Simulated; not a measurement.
TiN, response to strain

Consider TiN in the rock salt structure (space group Fm-3m, No. 225; a = 4.204 Å). Axes: x, y, z lie along the cube axes.

Strains are applied to the cell and any free atomic positions relax; under biaxial strain the out-of-plane vector relaxes too.

All numbers come from PBEsol (plane waves to 420 eV, PAW, no spin-orbit coupling).

Notes on the quantities. pressure: mean of the normal stresses, compression positive; energy relative to the base: free energy F.

```csv
change,pressure,volume per atom,energy relative to the base
base,0.0 GPa,9.29 Å³,0 meV/atom
"biaxial strain −2.42 %, plane normal [001], relaxed out of plane",13.6 GPa,(withheld),+27 meV/atom
"biaxial strain −1.02 %, plane normal [001], relaxed out of plane",5.2 GPa,9.14 Å³,+4.5 meV/atom
"biaxial strain +2.46 %, plane normal [110], relaxed out of plane",-9.3 GPa,9.61 Å³,+21 meV/atom
"biaxial strain −0.29 %, plane normal [111], relaxed out of plane",(withheld),9.25 Å³,+0.3 meV/atom
uniaxial strain ε_xx = +3.85 %,-9.6 GPa,9.64 Å³,+24 meV/atom
uniaxial strain ε_yy = +0.73 %,-2.1 GPa,9.36 Å³,+0.9 meV/atom
uniaxial strain ε_yy = +3.85 %,-9.6 GPa,9.64 Å³,+24 meV/atom
uniaxial strain ε_yy = +4.99 %,-11.8 GPa,9.75 Å³,+38 meV/atom
tensor shear ε_yz = −1.40 %,0.1 GPa,9.29 Å³,+4.0 meV/atom
```

### Question
What belongs in the blanks?

### Answer

- biaxial strain −2.42 %, plane normal [001], relaxed out of plane, volume per atom: 8.93 Å³
- biaxial strain −0.29 %, plane normal [111], relaxed out of plane, pressure: 1.2 GPa

A biaxial case was relaxed in a doubled cell and then solved in the primitive one. Without a gap, meshes like the base's 19×19×19 leave anisotropic stresses uncertain by several tenths of a GPa, and small strain energies with them. Whether these cells are dynamically stable was not tested. All final runs are without spin polarisation. An odd electron count without spin: TiN.

The program is a first-principles code.
